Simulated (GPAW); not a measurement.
GPAW run on MgSe (Fm-3m, 2 atoms in the cell): self-consistent single point.

Level of theory: PBEsol, GPAW PAW datasets PBEsol (made by gpaw-setup) (plane waves; GPAW).

```yaml
crystal:
  lattice:
    - [0.00000, 2.70256, 2.70256]
    - [2.70256, 0.00000, 2.70256]
    - [2.70256, 2.70256, 0.00000]
  atoms:
    - { symbol: Mg, position: [0.00000, 0.00000, 0.00000] }
    - { symbol: Se, position: [0.50000, 0.50000, 0.50000] }
```

Reference input (self-consistent single point, DFT PBE, plane waves, GPAW PAW datasets PBE (gpaw-data 1.0.1)): mode = pw; ecut = 850 eV; xc = PBE; kpts = 9 9 9; mesh shift (steps) = 0 0 0; occupations.name = fixed-uniform; nbands = -4; convergence.density = 1e-05 e/electron; convergence.bands = -2; symmetry.symmorphic = false; symmetry.tolerance = 0.0005; maxiter = 150. This run's input differs from it in these lines:

```diff
@@ -13,3 +13,3 @@
 calc = GPAW(mode=PW(850),
-            xc='PBE',
+            xc='PBEsol',
             kpts=(9, 9, 9),
```

Its files differ too (potentials: GPAW PAW datasets PBEsol (made by gpaw-setup)).

Log, with long lists cut:

```
     iter     time        total  log10-change:
                         energy   eigst   dens
iter:   1 --:--:--    -8.389049   +0.63
iter:   2 --:--:--    -8.367772   -0.15  -1.21
iter:   3 --:--:--    -8.197913   -0.65  -1.24
iter:   4 --:--:--    -8.200679   -1.27  -1.65
iter:   5 --:--:--    -8.208018   -1.79  -1.75
iter:   6 --:--:--    -8.200359c  -1.81  -2.05
iter:   7 --:--:--    -8.200385c  -3.14  -2.99
iter:   8 --:--:--    -8.200146c  -4.09  -2.99
iter:   9 --:--:--    -8.200131c  -4.68  -3.21
iter:  10 --:--:--    -8.200131c  -5.39  -3.45
   [... 11 lines left out ...]
iter:  22 --:--:--    -8.200121c  -3.11  -4.55
iter:  23 --:--:--    -8.200121c  -3.18  -4.89
iter:  24 --:--:--    -8.200121c  -3.71  -4.87
iter:  25 --:--:--    -8.200121c  -4.92  -4.88
iter:  26 --:--:--    -8.200121c  -5.03  -5.34c
iter:  27 --:--:--    -8.200121c  -5.53  -5.38c
iter:  28 --:--:--    -8.200121c  -5.91  -5.45c
iter:  29 --:--:--    -8.200121c  -6.35  -5.49c
iter:  30 --:--:--    -8.200121c  -6.72  -6.06c
iter:  31 --:--:--    -8.200121c  -7.06  -6.07c
iter:  32 --:--:--    -8.200121c  -7.46c -6.10c
Converged after 32 iterations.

Dipole moment: (-0.000000, -0.000000, -0.000000) |e|*Ang

Energy contributions relative to reference atoms: (reference = -71496.016937)

Kinetic:        +11.278587
Potential:       -9.346635
External:        +0.000000
XC:             -10.071788
Entropy (-ST):   +0.000000
Local:           -0.060285
SIC:             +0.000000
--------------------------
Free energy:     -8.200121
Extrapolated:    -8.200121

Showing only first 2 kpts
 Kpt  Band  Eigenvalues  Occupancy
  0     6      5.13075    2.00000
  0     7      5.13075    2.00000
  0     8      7.81782    0.00000
  0     9     12.47127    0.00000

  1     6      4.82779    2.00000
  1     7      4.82779    2.00000
  1     8      9.00174    0.00000
  1     9     11.60430    0.00000

Fermi level: 6.10450

Gap: 1.948 eV
Transition (v -> c):
   [... lines left out ...]
Direct/indirect transitions are different
Direct gap: 2.687 eV
Transition at: (s=0, k=0, n=7, [0.00, 0.00, 0.00])
Energy (eV): -8.200121

Forces in eV/Ang:
  0 Mg    0.00000   -0.00000   -0.00000
  1 Se    0.00000    0.00000    0.00000

Stress tensor:
    -0.010858    -0.000000    -0.000000
    -0.000000    -0.010858    -0.000000
    -0.000000    -0.000000    -0.010858
Stress (GPa, Voigt): [-1.7397 -1.7397 -1.7397 -0.     -0.     -0.    ]
```

The run converged in 32 iterations. GPAW prints stress with tension positive. Against the reference run the pressure goes from 3.82 to 1.74 GPa and the gap on the mesh goes from 1.994 to 1.948 eV.

The starting cell comes from a database of computed structures (which also holds hypothetical and non-ambient phases and stackings), without a prior relaxation at this level. Its lattice was rescaled by a random factor within 2.5 % of one.

Cost on one core of a shared machine: roughly 30 s.
